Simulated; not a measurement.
metastable zinc-blende GaN: the defect Be interstitial

Method: PBE, PAW (plane waves to 420 eV). A 2×2×2 supercell of 64 sites was used; the energies come from a 2×2×2 shifted sampling of its zone. Site at the start: void with 4Ga nearest. Charged cells carry a point-charge image correction with potential alignment at far atoms. Dielectric constants: PBE linear response of the host. Host gap at this level: 1.54 eV. Finite-size and sampling errors can reach tenths of an eV here. PBE underestimates the host's gap, which shifts levels and can delocalise carriers. Spin–orbit coupling is left out. Each state is the lowest found from its start.

Formation energies E_f are given with the Fermi level at the valence-band maximum. Chemical conditions: Ga-rich (Δμ(Be) = -1.12 eV, bounded by Be3N2 (P6_3/mmc); only phases computed here count, gases as isolated molecules at 0 K); N-rich (Δμ(Be) = -1.71 eV, bounded by Be3N2 (P6_3/mmc); only phases computed here count, gases as isolated molecules at 0 K). Reference phases: Be: hcp Be.

The name describes the start; the neighbours show where the added atom ended.

| charge | moment (μB) | largest move off a lattice site (Å) | neighbours of the added atom at the end (Å) | image correction with alignment (eV) | E_f, Ga-rich (eV) | E_f, N-rich (eV) |
|---|---|---|---|---|---|---|
| +2 | not spin-polarised | 0.15 | N 1.81, N 1.81, N 1.81, N 1.82 | 0.92 | -0.10 | 0.48 |
| +1* | fractional | 0.16 | N 1.81, N 1.81, N 1.81, N 1.81 | – | – | – |
| 0* | not spin-polarised | 0.16 | N 1.81, N 1.81, N 1.81, N 1.81 | – | – | – |

* At this level the carrier isn't localised at the defect: at charge +1 electrons occupy the conduction band; at charge 0 electrons occupy the conduction band. Such a state is shallow or no state of the defect, and this cell gives it no level.

No other site or start that was run ended lower by more than 0.1 eV.
